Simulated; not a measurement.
White tin (β-Sn) was calculated with BLYP (plane waves, PAW).

Settings: plane-wave cutoff 520 eV, 20×20×20 k mesh, Fermi–Dirac smearing 0.05 eV, scalar-relativistic PAW data made under PBE.

A third-order Birch–Murnaghan fit to the energies gives V0 = 31.193 Å³/atom, B0 = 35.2 GPa, B′ = 4.8.

```
V (Å³/atom)  P (GPa)
-----------  -------
29.942         1.590
30.566             ?
31.190         0.004
31.813        -0.662
32.437             ?
```

Task: Estimate the withheld pressures from this fit; the answers are the runs' own values.

Result: 
- 30.566, P (GPa): 0.752
- 32.437, P (GPa): -1.254

The formula P = (3/2) B0 (x^(7/3) − x^(5/3)) [1 + (3/4)(B′ − 4)(x^(2/3) − 1)] with x = V0/V meets the computed pressures within 0.01 GPa when these rounded values are put in.

Shape and atoms are relaxed at each volume.

Measured, for comparison: bulk modulus 57.0 GPa (temperature not stated, no zero-point or thermal correction; as tabulated in Chen et al. (2023), arXiv:2209.05059). Computed (rounded) less measured: bulk modulus -38 %.

Note: the cell is over a tenth larger than the published one: BLYP overestimates the volume here, and the structure is still that of β-Sn; the bulk modulus comes from volumes at which shape and atoms were relaxed.

Spin–orbit coupling is not included.

Computed values are for the static lattice.
